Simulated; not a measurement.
Cell and atoms of amorphous silicon oxide (Si$_{24}$O$_{47}$): The frame is taken from the quench, at a set temperature of 300 K (mean kinetic temperature of the stretch 341 K), run with the CHGNet potential and a short-range wall. O atoms were pushed apart under 1.9 Å during the dynamics, to hinder bonds among them. The volume is set by the preparation, not predicted. It is a model cell: composition and starting density were chosen by hand, and all elements were melted together. Formal charges leave 2 electrons over. The stretch lasted under a few ps.

```yaml
crystal:
  lattice:
    - [10.17625, 0.00000, 0.00000]
    - [0.00000, 10.17625, 0.00000]
    - [0.00000, 0.00000, 10.17625]
  atoms:
    - { symbol: Si, position: [0.14931, 0.59032, 0.29617] }
    - { symbol: Si, position: [0.32137, 0.04641, 0.14600] }
    - { symbol: Si, position: [0.68627, 0.69388, 0.29343] }
    - { symbol: Si, position: [0.59842, 0.83007, 0.56626] }
    - { symbol: Si, position: [0.11985, 0.16565, 0.99471] }
    - { symbol: Si, position: [0.95942, 0.91573, 0.97374] }
    - { symbol: Si, position: [0.89960, 0.50021, 0.38189] }
    - { symbol: Si, position: [0.17048, 0.31512, 0.77397] }
    - { symbol: Si, position: [0.57304, 0.17257, 0.21835] }
    - { symbol: Si, position: [0.41922, 0.42675, 0.90758] }
    - { symbol: Si, position: [0.68370, 0.94849, 0.85945] }
    - { symbol: Si, position: [0.82384, 0.54083, 0.66222] }
    - { symbol: Si, position: [0.07197, 0.88610, 0.24570] }
    - { symbol: Si, position: [0.68762, 0.11938, 0.50230] }
    - { symbol: Si, position: [0.99495, 0.38044, 0.15318] }
    - { symbol: Si, position: [0.63105, 0.22294, 0.78638] }
    - { symbol: Si, position: [0.50849, 0.58393, 0.67810] }
    - { symbol: Si, position: [0.89865, 0.82503, 0.70796] }
    - { symbol: Si, position: [0.17696, 0.25005, 0.55002] }
    - { symbol: Si, position: [0.36647, 0.44272, 0.42677] }
    - { symbol: Si, position: [0.58042, 0.90849, 0.10442] }
    - { symbol: Si, position: [0.98454, 0.01298, 0.49472] }
    - { symbol: Si, position: [0.53143, 0.43424, 0.18304] }
    - { symbol: Si, position: [0.88899, 0.35595, 0.88779] }
    - { symbol: O, position: [0.59047, 0.58166, 0.22766] }
    - { symbol: O, position: [0.76357, 0.26077, 0.86701] }
    - { symbol: O, position: [0.89045, 0.41570, 0.03562] }
    - { symbol: O, position: [0.29346, 0.56221, 0.35171] }
    - { symbol: O, position: [0.06286, 0.03015, 0.93598] }
    - { symbol: O, position: [0.10553, 0.49309, 0.16410] }
    - { symbol: O, position: [0.66792, 0.53957, 0.69873] }
    - { symbol: O, position: [0.82030, 0.98545, 0.93787] }
    - { symbol: O, position: [0.04884, 0.26173, 0.87091] }
    - { symbol: O, position: [0.83024, 0.46546, 0.51970] }
    - { symbol: O, position: [0.90095, 0.47054, 0.78334] }
    - { symbol: O, position: [0.41435, 0.15298, 0.22764] }
    - { symbol: O, position: [0.49502, 0.74974, 0.66117] }
    - { symbol: O, position: [0.42682, 0.50168, 0.56360] }
    - { symbol: O, position: [0.88847, 0.68061, 0.64778] }
    - { symbol: O, position: [0.51215, 0.30820, 0.85194] }
    - { symbol: O, position: [0.64197, 0.18326, 0.36341] }
    - { symbol: O, position: [0.65262, 0.74601, 0.44260] }
    - { symbol: O, position: [0.04617, 0.55950, 0.40742] }
    - { symbol: O, position: [0.25995, 0.20472, 0.69351] }
    - { symbol: O, position: [0.42328, 0.44170, 0.06610] }
    - { symbol: O, position: [0.05634, 0.23589, 0.12478] }
    - { symbol: O, position: [0.43707, 0.56608, 0.81792] }
    - { symbol: O, position: [0.98825, 0.92873, 0.62769] }
    - { symbol: O, position: [0.14804, 0.74265, 0.24940] }
    - { symbol: O, position: [0.64226, 0.05598, 0.12588] }
    - { symbol: O, position: [0.84027, 0.08783, 0.49579] }
    - { symbol: O, position: [0.27742, 0.30775, 0.44542] }
    - { symbol: O, position: [0.47606, 0.39088, 0.32666] }
    - { symbol: O, position: [0.27216, 0.12781, 0.01343] }
    - { symbol: O, position: [0.42011, 0.92105, 0.12339] }
    - { symbol: O, position: [0.98314, 0.92414, 0.36994] }
    - { symbol: O, position: [0.59315, 0.98726, 0.54056] }
    - { symbol: O, position: [0.96958, 0.80285, 0.85408] }
    - { symbol: O, position: [0.09476, 0.36468, 0.64559] }
    - { symbol: O, position: [0.61967, 0.30698, 0.14507] }
    - { symbol: O, position: [0.59329, 0.06262, 0.80242] }
    - { symbol: O, position: [0.91023, 0.37245, 0.28690] }
    - { symbol: O, position: [0.83671, 0.63909, 0.31304] }
    - { symbol: O, position: [0.73162, 0.86476, 0.72433] }
    - { symbol: O, position: [0.96844, 0.85770, 0.12551] }
    - { symbol: O, position: [0.25889, 0.38698, 0.88337] }
    - { symbol: O, position: [0.67581, 0.82481, 0.20425] }
    - { symbol: O, position: [0.09972, 0.12496, 0.49493] }
    - { symbol: O, position: [0.18364, 0.99734, 0.21405] }
    - { symbol: O, position: [0.60466, 0.85038, 0.95439] }
    - { symbol: O, position: [0.65870, 0.22927, 0.62472] }
```

These are PBE, scalar-relativistic without spin-orbit coupling (plane waves to 420 eV, PAW) values and carry that method's errors. Sampling: the zone centre alone; Fermi-Dirac width 0.02 eV; no spin polarisation.

Task: What static pressure (without the ions' kinetic part) does the frame have on this sampling and cutoff?

Result: 2.21 GPa

Task: Which atoms bear the largest forces, and how large is the r.m.s. force component?

Result: Si22 (3.32 eV/Å along [-0.40, 0.82, 0.40]), Si1 (2.77 eV/Å along [0.00, 0.13, -0.99]), Si19 (2.62 eV/Å along [0.25, -0.15, 0.96]), Si13 (2.56 eV/Å along [0.38, -0.75, -0.55]), O59 (2.52 eV/Å along [-0.15, 0.15, -0.98]), O47 (2.48 eV/Å along [-0.06, -0.71, 0.70]), Si8 (2.25 eV/Å along [0.96, -0.22, 0.15]), Si14 (2.21 eV/Å along [-0.81, 0.34, 0.47]). The r.m.s. component is 0.83 eV/Å.
